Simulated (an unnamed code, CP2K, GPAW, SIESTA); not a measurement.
**One structure in several programs: HfS₃ (P2_1/m, 8 atoms in the cell)**

Self-consistent single point.

```
HfS3
1.0
    5.11399     0.00000     0.00000
    0.00000     3.58484     0.00000
   -1.20118     0.00000     9.05401
Hf S
2 6
Direct
  0.28558   0.75000   0.65136
  0.71442   0.25000   0.34864
  0.87573   0.75000   0.17818
  0.12427   0.25000   0.82182
  0.23770   0.25000   0.44810
  0.76230   0.75000   0.55190
  0.52716   0.25000   0.82195
  0.47284   0.75000   0.17805
```

Shared settings, as the unnamed code writes them: kpoints.mp_grid.grid = 4 5 2; scf.occupations.method = fixed. Potentials and cutoffs stand in the table.

| code | model | pressure (GPa) | largest force (eV/Å) | gap on the mesh (eV) | cutoff |
|---|---|---|---|---|---|
| CP2K | PBEsol, GPW, DZVP-MOLOPT-SR-GTH basis, GTH-PBE potentials (GTH_POTENTIALS) | -1.04 | 0.477 | 1.172 | grid 500 Ry |
| SIESTA | GGA PBEsol, numerical atomic orbitals TZP, PseudoDojo PBEsol standard norm-conserving potentials (rewritten from UPF to PSML) | -1.21 | 0.951 | 0.902 | grid 400 Ry |
| unnamed code | PBEsol, default PAW files made with PBE | -0.36 | 0.475 | 0.968 | default |
| GPAW | PBEsol, GPAW PAW datasets PBEsol (made by gpaw-setup) | -0.20 | 0.524 | 0.972 | 550 eV |

Size of the force on each atom (eV/Å): Sizes of forces hide their directions.

| code | Hf1 | Hf2 | S3 | S4 | S5 | S6 | S7 | S8 |
|---|---|---|---|---|---|---|---|---|
| CP2K | 0.006 | 0.006 | 0.477 | 0.477 | 0.137 | 0.137 | 0.474 | 0.474 |
| SIESTA | 0.149 | 0.149 | 0.951 | 0.951 | 0.138 | 0.138 | 0.941 | 0.941 |
| unnamed code | 0.067 | 0.067 | 0.475 | 0.475 | 0.150 | 0.150 | 0.472 | 0.472 |
| GPAW | 0.090 | 0.090 | 0.524 | 0.524 | 0.171 | 0.171 | 0.521 | 0.521 |

Gaps are read on the mesh.

On the unnamed code's run: spin-orbit coupling is off.

The spread over the programs that give each value: pressure within 1.01 GPa; largest force within 0.476 eV/Å; gap on the mesh within 0.270 eV.

CP2K and SIESTA use small atom-centred bases, whose incompleteness enters pressures, forces and empty levels differently from a plane-wave cutoff. The unnamed code's pressure is given at a fixed set of plane waves, as the other plane-wave codes print theirs. In the gap, CP2K (by 0.202) lies more than 0.12 eV from the median of the plane-wave programs. In the force vectors, CP2K (by 0.082) and SIESTA (by 0.454) lie more than 0.08 eV/Å from the median of the plane-wave programs.

The starting cell comes from a database of computed structures (which also holds hypothetical and non-ambient phases and stackings), without a prior relaxation at this level. Its lattice was rescaled by a random factor within 2.5 % of one.

Left out of this page: ABINIT (with a known weakness of the program).

Keys are those of the unnamed code.
